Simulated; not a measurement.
Computed paths: interstitial O in cubic BaSnO3, charge state -2

Consider interstitial O in cubic BaSnO3, charge state -2. The numbers are results of PBE, PAW (plane waves to 420 eV), not measurements.

Settings: 60 host sites, the relaxed PBE lattice, one k-point at (0.250, 0.250, 0.250), smearing 0.05 eV, spin-restricted, no image-charge correction. Energies are static. Spin-orbit coupling is left out. PBE gaps are too small, and in this host the defect's levels may merge with the bands. The defect may set off distortions of the whole cell, such as tilts of the octahedra. The charge state is imposed; whether it is stable for some Fermi level was not computed. Sites that were not tried may lie lower.

Barriers: single points on a 2×2×2 k-point mesh shifted by half a step at the bands' geometries.

| Route | Start site over the lowest site run (eV) | Hop (Å) | Forward barrier (eV) | Backward barrier (eV) | Neighbours at the start | Neighbours at the saddle | Saddle order | Forward, on the band's own sampling (eV) |
|---|---|---|---|---|---|---|---|---|
| one O atom jumps by itself (a rearrangement that moves the defect's centre by under 1 Å) | 0.19 | 0.52 | 0.07 | 0.07 | O at 2.66, O at 2.69; Sn at 2.08 Å | 4 Ba at 2.81; 2 O at 2.78, 2 O at 2.80, 4 O at 3.06; 2 Sn at 2.39 Å | not checked, on a symmetry element | 0.07 |

Paths come from climbing-image nudged elastic band runs.  A band can be held on a symmetry element, so unchecked saddle points there may be too high. A further band (several atoms move together, O the farthest, 2.48 Å) gave 1.34 eV forward on its own sampling, 1.34 eV above the lowest site run, but a shoulder points to a second hump between its images, so it is not taken as a result. A further band (several atoms move together, O the farthest, 2.88 Å) gave 1.07 eV forward on its own sampling, 1.07 eV above the lowest site run, but at one of its points the charge lies in the host's bands or the defect's levels are part-filled, so it is not taken as a result. A further band (several atoms move together, O the farthest (a rearrangement that moves the defect's centre by under 1 Å), 1.69 Å) gave 1.29 eV forward on its own sampling, 1.29 eV above the lowest site run, but at one of its points the charge lies in the host's bands or the defect's levels are part-filled, so it is not taken as a result.
